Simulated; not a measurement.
# Alloy series in Sr

Start from Sr in the fcc (Cu type) structure (space group Fm-3m, No. 225; a = 5.9225 Å).

The other end (x = 1) is Be in the fcc (Cu type) structure (space group Fm-3m, No. 225; a hypothetical phase, not in the database extracts checked): 7.80 Å³/atom, gap zero; this end may not be an ambient phase.

Be replaces a fraction x of Sr; each row is one arrangement (x, atoms in the cell, starting space group or random), fully relaxed.

All numbers come from PBEsol, no SOC.

Notes on the quantities. mixing energy: to 0.01 eV only: unlike meshes or grids; against an end that may be hypothetical.

```
variant                         mixing energy  shortest interatomic distance
------------------------------  -------------  -----------------------------
base                                        –                        4.188 Å
x(Be) = 0.25, 4 atoms, I4/mmm   +0.48 eV/atom                        3.594 Å
x(Be) = 0.333, 3 atoms, I4/mmm  +0.31 eV/atom                        3.217 Å
x(Be) = 0.333, 3 atoms, Immm    +0.31 eV/atom                        3.217 Å
x(Be) = 0.667, 3 atoms, I4/mmm  +0.51 eV/atom                        2.278 Å
```

Each cell is one ordered arrangement of few atoms, which overstates ordering effects compared with a random alloy. No phonon test of stability was made. Under x(Be) = 0.25, 4 atoms, I4/mmm, x(Be) = 0.333, 3 atoms, Immm and x(Be) = 0.667, 3 atoms, I4/mmm the cell changed shape so far that it is another structure.
